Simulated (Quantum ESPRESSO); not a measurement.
Output of a Quantum ESPRESSO run (abridged):

```
     Message from routine setup:
     using ibrav=0 with symmetry is DISCOURAGED, use correct ibrav instead
     G-vector sticks info
     --------------------
     sticks:   dense  smooth     PW     G-vecs:    dense   smooth      PW
     Sum        1573    1261    361                50159    35983    5531

     bravais-lattice index     =            0
     lattice parameter (alat)  =      10.6933  a.u.
     unit-cell volume          =    1052.7482 (a.u.)^3
     number of atoms/cell      =            6
     number of atomic types    =            2
     number of electrons       =        80.00
     number of Kohn-Sham states=           48
     kinetic-energy cutoff     =      40.0000  Ry
     charge density cutoff     =     200.0000  Ry
     scf convergence threshold =      1.0E-10
     mixing beta               =       0.5000
     number of iterations used =            8  plain     mixing
     Exchange-correlation= SLA  PW   PSX  PSC
                           (   1   4  10   8   0   0   0)

     crystal axes: (cart. coord. in units of alat)
               a(1) = (   1.000000   0.000000   0.000000 )
               a(2) = (  -0.500000   0.866025   0.000000 )
               a(3) = (   0.000000   0.000000   0.994163 )

     reciprocal axes: (cart. coord. in units 2 pi/alat)
               b(1) = (  1.000000  0.577350 -0.000000 )
               b(2) = (  0.000000  1.154701  0.000000 )
               b(3) = (  0.000000 -0.000000  1.005871 )

     ./mg_pbesol_v1.4.uspp.F.UPF
     Pseudo is Ultrasoft, Zval = 10.0
     Using radial grid of  821 points,  7 beta functions with:
     Q(r) pseudized with  8 coefficients,  rinner =    1.200   1.200   1.200
                                                       1.200   1.200

     ./sn_pbesol_v1.4.uspp.F.UPF
     Pseudo is Ultrasoft + core correction, Zval = 14.0
     Using radial grid of  891 points,  6 beta functions with:
     Q(r) pseudized with  8 coefficients,  rinner =    1.350   1.350   1.350
                                                       1.350   1.350

     atomic species   valence    mass     pseudopotential
     Mg               10.00    24.30500     Mg( 1.00)
     Sn               14.00   118.71000     Sn( 1.00)

     12 Sym. Ops. (no inversion) found

   Cartesian axes

     site n.     atom                  positions (alat units)
         1        Mg     tau(   1) = (   0.0000000   0.0000000   0.4970815  )
         2        Sn     tau(   2) = (   0.6700000   0.0000000   0.0000000  )
         3        Sn     tau(   3) = (   0.1650000   0.2857884   0.0000000  )
         4        Sn     tau(   4) = (  -0.3350000   0.5802370   0.0000000  )
         5        Sn     tau(   5) = (   0.5000000   0.2886751   0.4970815  )
         6        Sn     tau(   6) = (   0.0000000   0.5773503   0.4970815  )

     number of k points=    21  Gaussian smearing, width (Ry)=  0.0037
                       cart. coord. in units 2pi/alat
        k(    1) = (   0.0000000   0.0000000   0.0000000), wk =   0.0111111
        k(    2) = (   0.0000000   0.0000000   0.2011742), wk =   0.0222222
        k(    3) = (   0.0000000   0.0000000   0.4023485), wk =   0.0222222
   [... 18 lines left out ...]

     Dense  grid:    50159 G-vectors     FFT dimensions: (  50,  50,  48)

     Smooth grid:    35983 G-vectors     FFT dimensions: (  45,  45,  45)

     Initial potential from superposition of free atoms

     starting charge      74.6996, renormalised to      80.0000

     Self-consistent Calculation

     iteration #  1     ecut=    40.00 Ry     beta= 0.50
     Davidson diagonalization with overlap
     ethr =  1.00E-02,  avg # of iterations =  3.0

     total energy              =    -918.97222098 Ry
     estimated scf accuracy    <       4.85613651 Ry

     iteration #  2     ecut=    40.00 Ry     beta= 0.50
     Davidson diagonalization with overlap
     ethr =  6.07E-03,  avg # of iterations =  2.0

     total energy              =    -919.61107815 Ry
     estimated scf accuracy    <       0.16272379 Ry

     iteration #  3     ecut=    40.00 Ry     beta= 0.50
     Davidson diagonalization with overlap
     ethr =  2.03E-04,  avg # of iterations =  3.4

     total energy              =    -919.66966854 Ry
     estimated scf accuracy    <       0.02203948 Ry

   [... 7 blocks of this kind left out ...]

     iteration # 11     ecut=    40.00 Ry     beta= 0.50
     Davidson diagonalization with overlap
     ethr =  1.23E-12,  avg # of iterations =  4.1

     total energy              =    -919.67259124 Ry
     estimated scf accuracy    <          3.0E-10 Ry

     iteration # 12     ecut=    40.00 Ry     beta= 0.50
     Davidson diagonalization with overlap
     ethr =  3.69E-13,  avg # of iterations =  3.0

     End of self-consistent calculation

          k = 0.0000 0.0000 0.0000 (  4497 PWs)   bands (ev):

   -65.9929 -32.9483 -32.9480 -32.9480 -11.2230 -11.2210 -11.2210 -11.2164
   -11.2164 -11.1908 -11.1594 -11.1593 -11.1593 -11.1588 -11.1557 -11.1357
   -11.1357 -11.1308 -11.1308 -11.1248 -11.1172 -11.1172 -11.0870 -11.0870
   -11.0655 -11.0590 -11.0590 -11.0529 -11.0529  -0.7420   3.1628   4.8262
     4.8854   4.8854   5.6819   7.3028   7.3028   7.5134   9.7764  10.0709
    10.0709  11.2151  11.2270  11.2270  11.3553  11.3553  12.2906  12.7965

          k = 0.0000 0.0000 0.2012 (  4509 PWs)   bands (ev):

   -65.9929 -32.9483 -32.9480 -32.9480 -11.2224 -11.2191 -11.2191 -11.2100
   -11.2100 -11.2016 -11.1871 -11.1603 -11.1603 -11.1479 -11.1473 -11.1473
   -11.1358 -11.1296 -11.1296 -11.1246 -11.1040 -11.1040 -11.0940 -11.0940
   -11.0628 -11.0628 -11.0574 -11.0526 -11.0526  -0.5593   2.3012   4.9711
     5.0064   5.0064   6.6615   7.4545   7.4545   7.8917   8.6604   9.0425
     9.0425  10.4226  10.4226  10.9752  12.6941  12.9551  12.9551  14.3651

   [... 19 blocks of this kind left out ...]

     the Fermi energy is    10.2545 ev

!    total energy              =    -919.67259124 Ry
     estimated scf accuracy    <          7.5E-11 Ry
     smearing contrib. (-TS)   =      -0.00026815 Ry
     internal energy E=F+TS    =    -919.67232309 Ry

     The total energy is F=E-TS. E is the sum of the following terms:
     one-electron contribution =    -371.71916666 Ry
     hartree contribution      =     234.70126765 Ry
     xc contribution           =    -229.36421737 Ry
     ewald contribution        =    -553.29020672 Ry

     convergence has been achieved in  12 iterations

     Forces acting on atoms (cartesian axes, Ry/au):

     atom    1 type  1   force =     0.00000000    0.00000000    0.00000000
     atom    2 type  2   force =     0.00211846    0.00000000    0.00000000
     atom    3 type  2   force =    -0.00105923   -0.00183464    0.00000000
     atom    4 type  2   force =    -0.00105923    0.00183464    0.00000000
     atom    5 type  2   force =     0.00000000   -0.00000000    0.00000000
     atom    6 type  2   force =     0.00000000    0.00000000   -0.00000000

     Total force =     0.003669     Total SCF correction =     0.000004

          total   stress  (Ry/bohr**3)                   (kbar)     P=      -15.64
  -0.00010923  -0.00000000   0.00000000          -16.07       -0.00        0.00
  -0.00000000  -0.00010923  -0.00000000           -0.00      -16.07       -0.00
   0.00000000   0.00000000  -0.00010040            0.00        0.00      -14.77

   JOB DONE.
```

Question: Reconstruct the input of this run.

Answer: Other spellings and defaults could give the same log, and not every line can be read from it. The input that was run (DFT, PBEsol, plane waves, GBRV 1.5 ultrasoft (PBESOL) pseudopotentials):

```fortran
&control
    calculation = 'scf'
    prefix = 'scf'
    outdir = './out'
    pseudo_dir = './'
    tprnfor = .true.
    tstress = .true.
/
&system
    ibrav = 0
    nat = 6
    ntyp = 2
    ecutwfc = 40
    ecutrho = 200
    occupations = 'smearing'
    smearing = 'gauss'
    degauss = 0.0036749
/
&electrons
    conv_thr = 1.0d-10
    mixing_beta = 0.5
/
ATOMIC_SPECIES
Mg    24.3050  mg_pbesol_v1.4.uspp.F.UPF
Sn   118.7100  sn_pbesol_v1.4.uspp.F.UPF
CELL_PARAMETERS angstrom
   5.65865501     0.00000000     0.00000000
  -2.82932751     4.90053899     0.00000000
   0.00000000     0.00000000     5.62562600
ATOMIC_POSITIONS alat
Mg    0.00000000    0.00000000    0.49708155
Sn    0.67000000    0.00000000    0.00000000
Sn    0.16500000    0.28578838    0.00000000
Sn   -0.33500000    0.58023702    0.00000000
Sn    0.50000000    0.28867514    0.49708155
Sn    0.00000000    0.57735027    0.49708155
K_POINTS automatic
6 6 5  0 0 0
```

The starting cell comes from a database of computed structures (which also holds hypothetical and non-ambient phases and stackings), without a prior relaxation at this level. Its lattice was rescaled by a random factor within 2.5 % of one.
